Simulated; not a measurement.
## Ti on a Ru site (middle of the slab) in a 3x3 cell of the 1x1 (0001) surface of hcp Ru

The numbers are results of PBE (plane waves to 420 eV, PAW), not measurements.

Set-up: 36 atoms, 6.3 Å thick at the start (thin: gaps and levels are the slab's own); mesh 4x4x1; 0.1 eV smearing; dipole correction on; 9 atoms held, the rest relaxed; start symmetry kept, larger cells not searched; no spin, no spin-orbit, no U.

The formation energy against hcp Ru, hcp Ti is -1.40 eV, the work function of the top face is 4.98 eV and the change of the work function is -0.016 eV. The change of the step from the bottom to the top vacuum level, against the clean slab is 0.072 eV and the energy released by relaxation is 0.073 eV. The largest move of any atom in the relaxation is that of the Ti, 0.07 Å.
